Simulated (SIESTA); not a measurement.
A self-consistent single point of Na2S (Fm-3m, 3 atoms in the cell) with SIESTA.

Computed with GGA PBE, numerical atomic orbitals DZP, PseudoDojo PBE standard norm-conserving potentials (rewritten from UPF to PSML) in SIESTA.

The change in words: lattice scaled by 0.98. Reference geometry:
```xyz
3
Lattice="0.0000 3.2492 3.2492 3.2492 0.0000 3.2492 3.2492 3.2492 0.0000" Properties=species:S:1:pos:R:3 pbc="T T T"
Na     1.6246     1.6246     1.6246
Na     4.8737     4.8737     4.8737
S      0.0000     0.0000     0.0000
```

Reference input (self-consistent single point, DFT, GGA PBE, numerical atomic orbitals DZP, PseudoDojo PBE standard norm-conserving potentials (rewritten from UPF to PSML)): XC.functional = GGA; XC.authors = PBE; potentials = PseudoDojo PBE standard; PAO.BasisSize = DZP; PAO.EnergyShift = 0.01 Ry; MeshCutoff = 400 Ry; kgrid.MonkhorstPack = 5 5 5; OccupationFunction = FD; ElectronicTemperature = 10 K; MaxSCFIterations = 150; SCF.Mixer.Method = Pulay; SCF.Mixer.Weight = 0.1. This run's input differs from it in these lines:

```diff
@@ -12,5 +12,5 @@
 %block LatticeVectors
-     0.000000000    3.249155000    3.249155000
-     3.249155000    0.000000000    3.249155000
-     3.249155000    3.249155000    0.000000000
+     0.000000000    3.184172000    3.184172000
+     3.184172000    0.000000000    3.184172000
+     3.184172000    3.184172000    0.000000000
 %endblock LatticeVectors
@@ -18,4 +18,4 @@
 %block AtomicCoordinatesAndAtomicSpecies
-     1.624577500    1.624577500    1.624577500  1
-     4.873732500    4.873732500    4.873732500  1
+     1.592086000    1.592086000    1.592086000  1
+     4.776258000    4.776258000    4.776258000  1
      0.000000000    0.000000000    0.000000000  2
```

The program printed (abridged):

```
        iscf     Eharris(eV)        E_KS(eV)     FreeEng(eV)     dDmax    Ef(eV) dHmax(eV)
   scf:    1    -2787.521802    -2788.349357    -2788.349357  0.746491 -5.139710  3.382772
   scf:    2    -2788.732030    -2788.547121    -2788.547121  0.023162 -5.354748  2.729783
   scf:    3    -2788.986078    -2788.863779    -2788.863779  0.086037 -3.971434  0.771695
   scf:    4    -2788.838043    -2788.859893    -2788.859893  0.038705 -4.474454  0.615044
   scf:    5    -2788.870088    -2788.872143    -2788.872143  0.023346 -4.409740  0.204578
   scf:    6    -2788.874795    -2788.873895    -2788.873895  0.005698 -4.433011  0.014679
   scf:    7    -2788.873904    -2788.873901    -2788.873901  0.000868 -4.420705  0.008286
   scf:    8    -2788.873903    -2788.873902    -2788.873902  0.000296 -4.424682  0.001148
mix: Pulay -- inversion failed, > SVD [rank/size] 4 / 7
   scf:    9    -2788.873902    -2788.873902    -2788.873902  0.000043 -4.425300  0.000214
mix: Pulay -- inversion failed, > SVD [rank/size] 3 / 7
   scf:   10    -2788.873902    -2788.873902    -2788.873902  0.000006 -4.425325  0.000010
SCF Convergence by DM+H criterion
max |DM_out - DM_in|         :     0.0000061752
max |H_out - H_in|      (eV) :     0.0000102915
SCF cycle converged after 10 iterations

Using DM_out to compute the final energy and forces

siesta: E_KS(eV) =            -2788.8739

siesta: E_KS - E_eggbox =     -2788.8739

siesta: Atomic forces (eV/Ang):
     1   -0.000016   -0.000016   -0.000016
     2    0.000016    0.000016    0.000016
     3    0.000000   -0.000000   -0.000000
   Tot   -0.000000   -0.000000    0.000000
   Max    0.000016
   Res    0.000013    sqrt( Sum f_i^2 / 3N )
   Max    0.000016    constrained

Stress tensor Voigt[x,y,z,yz,xz,xy] (kbar):      -26.08      -26.08      -26.08       -0.14       -0.14       -0.14
(Free)E + p*V (eV/cell)    -2787.8230
Target enthalpy (eV/cell)    -2788.8739

   [... lines left out ...]
siesta: FreeEng =     -2788.873902
siesta: Cell volume =         64.568330 Ang**3
siesta:          26.07751050         26.07628483  kBar
   [... lines left out ...]
               3Pdxy   3Pdyz   3Pdz2   3Pdxz   3Pdx2-y2
   3  6.541   1.634   0.075   1.730   1.730   1.730  -0.124  -0.124  -0.124
              0.004   0.004   0.001   0.004   0.001

mulliken: Qtot =       24.000

Mulliken Atomic Populations:
Atom #   charge [q] valence [e]  Species
     1     0.270328    8.729672  Na
     2     0.270328    8.729672  Na
     3    -0.540656    6.540656  S
 Total     0.000000
```

The run converged in 10 iterations. Against the reference run the free energy rises by 11.5 meV/atom, the pressure goes from 0.24 to 2.61 GPa and the gap on the mesh goes from 2.581 to 2.821 eV.

The starting cell comes from a database of computed structures (which also holds hypothetical and non-ambient phases and stackings), without a prior relaxation at this level. For this run, on top of that: lattice scaled by 0.98. Values carry the incompleteness of an atom-centred basis.
